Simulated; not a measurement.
## Effect of Ge → Ir on GeSe

Base system: GeSe in the GeS type structure (space group Pnma, No. 62; a = 10.520 Å, b = 3.824 Å, c = 4.142 Å; layered, stacked along the Cartesian x axis).

It is then changed as follows: every Ge is replaced by Ir; the structure is relaxed again.

The values are results of PBEsol-D3(BJ)/PAW, scalar-relativistic without spin-orbit coupling, earlier PAW set, not measurements. Settings: 6×12×11 k-points, 0.05 eV Fermi–Dirac smearing, for the changed cell.

| quantity | base | changed | shift |
|---|---|---|---|
| density | 6.04 g/cm³ | 13.15 g/cm³ | +7.11 g/cm³ |
| space group | Pnma (No. 62) | Pnma (No. 62) | – |
| band gap | 0.11 eV | zero | – |

Whether these cells are dynamically stable was not tested. As relaxed here, IrSe is a hypothetical phase, not in the database extracts checked. The final runs are not spin-polarised. IrSe changed shape or symmetry markedly on relaxing and may have left the parent's structure type. The zero or small gap of GeSe can change with the level of theory.
